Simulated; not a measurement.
Worked example: self-consistent single point of KHgF3 (Cmm2, 5 atoms in the cell) in the unnamed code.

Computed with LDA (PW92), harder PAW files (source: dft) made with PBE (plane waves; the unnamed code).

The change in words: lattice scaled by 0.98; basis.ecutwfc: 30.9 Ry → 154.3 Ry; hamiltonian.pseudopotentials: {kind: paw} (the program's default PAW files) → {kind: paw, source: dft}. Reference geometry:
```
KHgF3
1.0
    3.19236    -3.19847     0.00000
    3.19236     3.19847     0.00000
    0.00000     0.00000     4.51082
K Hg F
1 1 3
Direct
  0.00000   0.00000   0.51108
  0.50000   0.50000   0.00000
  0.00000   0.50000   0.00000
  0.50000   0.00000   0.00000
  0.50000   0.50000   0.50000
```

Reference input (self-consistent single point, DFT, LDA (PW92), plane waves, default PAW files made with PBE): basis.ecutwfc = 30.9 Ry; kpoints.mp_grid.grid = 5 5 5; hamiltonian.xc = lda; hamiltonian.pseudopotentials = {kind: paw} (the program's default PAW files); scf.occupations.method = fixed. This run's input differs from it in these lines:

Unnamed-code input:
```diff
@@ -3,5 +3,5 @@
   lattice:
-    - [3.192359, -3.198471, 0.000000]
-    - [3.192359, 3.198471, 0.000000]
-    - [0.000000, 0.000000, 4.510817]
+    - [3.128512, -3.134502, 0.000000]
+    - [3.128512, 3.134502, 0.000000]
+    - [0.000000, 0.000000, 4.420601]
   atoms:
@@ -13,3 +13,3 @@
 basis:
-  ecutwfc: 30.9 Ry
+  ecutwfc: 154.3 Ry
 kpoints:
@@ -21,2 +21,3 @@
     kind: paw
+    source: dft
 scf:
```

Output, abridged:

```
SCF iter   1: F=—  HF=-17441.418438 eV  |F-HF|=—  |Δ(HF+E_count)|=         —  Δρ=2.03e-1  dr2=2.98e1  ethr=3.10e-3  ⟨swp⟩=5.0  Hψ=2972  notcnv=0  defer=64
all-band conjugate gradients solve this SCF's bands
   [... lines left out ...]
SCF iter   7: F=—  HF=-17432.949447 eV  |F-HF|=—  |Δ(HF+E_count)|=   1.13e-5  Δρ=6.93e-4  dr2=2.50e-4  ethr=5.61e-7  ⟨swp⟩=2.0  Hψ=1458  notcnv=0  defer=81
SCF iter   8: F=—  HF=-17432.949389 eV  |F-HF|=—  |Δ(HF+E_count)|=   5.82e-5  Δρ=1.10e-4  dr2=8.90e-6  ethr=4.99e-7  ⟨swp⟩=2.0  Hψ=1323  notcnv=0  defer=78
SCF iter   9: F=—  HF=-17432.949687 eV  |F-HF|=—  |Δ(HF+E_count)|=   2.98e-4  Δρ=2.23e-5  dr2=4.79e-7  ethr=1.78e-8  ⟨swp⟩=2.0  Hψ=1217  notcnv=0  defer=46
SCF iter  10: F=-17432.949687 eV  HF=-17432.949687 eV  |F-HF|=1.29e-8  |Δ(HF+E_count)|=   5.78e-8  Δρ=4.08e-6  dr2=1.90e-8  ethr=2.00e-10  ⟨swp⟩=13.1  Hψ=4512  notcnv=0
SCF 1 converged in 10 iterations: F = -17432.949687 eV  dr2 = 1.90e-8
Free energy (F): -17432.949687 eV
Internal energy: -17432.949687 eV  (E = F + TS)
E sigma→0 (E₀):  -17432.949687 eV
Fermi energy:    4.924886 eV
--- Forces (eV/Å), atoms counted from 1 ---
  atom   1  K      0.00000000     0.00000000     0.00643469
  atom   2  Hg     0.00000000     0.00000000     0.03304100
  atom   3  F      0.00000000    -0.00000000    -0.02324801
  atom   4  F      0.00000000    -0.00000000    -0.02324801
  atom   5  F      0.00000000     0.00000000     0.00700359
--- Stress (GPa, compression-positive) ---
        0.443491       0.000000      -0.000000
        0.000000       0.427384       0.000000
       -0.000000       0.000000       0.573776
  P = ⅓ Tr σ = 0.4816 GPa (4.816 kbar)
  The stress holds the Pulay correction. Without it, at fixed plane waves, as pw.x and ABINIT print it: P = 0.4805 GPa
```

The run converged in 10 iterations. Against the reference run the pressure goes from -3.23 to 0.48 GPa, the largest force hardly changes (0.030 to 0.033 eV/Å) and the gap on the mesh goes from 0.556 to 0.499 eV. The full log also holds: “WARN: iter 1: σ=0 fill of 25 bands saw a band overlap (occupied 6.3561 eV > unoccupied 5.2064 eV) — on an unconverged iterate often a transient of an (band_overlap_at_count)”.

The starting cell comes from a database of computed structures (which also holds hypothetical and non-ambient phases and stackings), without a prior relaxation at this level. Its lattice was rescaled by up to half a per cent. One atom was moved a little off its site on purpose. For this run, on top of that: lattice scaled by 0.98. Spin-orbit coupling is off. The unnamed code's pressure includes its estimate of the finite-basis (Pulay) stress.

Cost on one core of a shared machine: roughly 70 s.
